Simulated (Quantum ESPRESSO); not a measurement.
Quantum ESPRESSO 7.5, DFT, PBE, plane waves, SSSP 1.1.2 efficiency PBE: Al(100) slab of 13 layers, 1x1, atoms displaced (Al13), unrelaxed, 13 atoms. Basis and mesh were picked for this test and aren't claimed converged.

```json
{
  "cell": "2.86, 2.86, 36.30 Å; 90, 90, 90°",
  "distance_to_the_nearest_atom": "2.70 to 2.84 Å",
  "task": "scf",
  "k mesh": "5×5×1",
  "ecutwfc": "45 Ry",
  "ecutrho": "360 Ry",
  "occupations": "smearing",
  "smearing": "mv",
  "degauss": "0.02 Ry",
  "conv_thr": "1.3e-08 Ry",
  "tprnfor": "true",
  "tstress": "false",
  "k-point pools (-nk)": "8",
  "diagonalization": "david (default)",
  "k-points computed": "13",
  "bands": "24",
  "electrons": "39",
  "G-vectors of the density": "231995",
  "FFT grid": "36×36×432"
}
```

One run each.

All on 8 ranks. Base settings, kept where nothing else is said: mixing_mode = plain (default), mixing_beta = 0.7 (default), mixing_ndim = 8 (default). The settings tried:
- mixing_beta = 0.2
- mixing_mode = TF, mixing_beta = 0.1
- mixing_mode = TF, mixing_beta = 1
- mixing_ndim = 2
- mixing_mode = TF
- mixing_mode = local-TF, mixing_beta = 0.4
- mixing_beta = 0.1
- mixing_beta = 0.4
- mixing_beta = 1
- mixing_mode = TF, mixing_beta = 0.4
- mixing_mode = TF, mixing_beta = 0.2
- mixing_mode = local-TF
- mixing_mode = local-TF, mixing_beta = 0.2
- the base settings
- mixing_mode = local-TF, mixing_beta = 0.1

Problem. Which settings need the fewest SCF iterations, which the most, and do any fail to converge?

Solution. Fewest SCF iterations, with those close behind: mixing_mode = TF (20); mixing_mode = TF, mixing_beta = 1 (22). Most among those that reach the base run's result: mixing_mode = TF, mixing_beta = 0.1 (59). No count from: mixing_ndim = 2 (unfinished when stopped at the time that we allowed, after 58 SCF iterations). All the others converged.

| setting | SCF iterations | end |
|---|---|---|
| mixing_mode = TF | 20 | converged |
| mixing_mode = TF, mixing_beta = 1 | 22 | converged |
| mixing_mode = local-TF, mixing_beta = 0.4 | 24 | converged |
| mixing_mode = local-TF, mixing_beta = 0.2 | 25 | converged |
| mixing_beta = 0.2 | 26 | converged |
| mixing_mode = TF, mixing_beta = 0.4 | 26 | converged |
| mixing_mode = local-TF | 27 | converged |
| mixing_beta = 0.1 | 31 | converged |
| mixing_beta = 0.4 | 31 | converged |
| the base settings | 37 | converged |
| mixing_beta = 1 | 39 | converged |
| mixing_mode = TF, mixing_beta = 0.2 | 43 | converged |
| mixing_mode = local-TF, mixing_beta = 0.1 | 45 | converged |
| mixing_mode = TF, mixing_beta = 0.1 | 59 | converged |

2 planned settings were not run, for want of time.
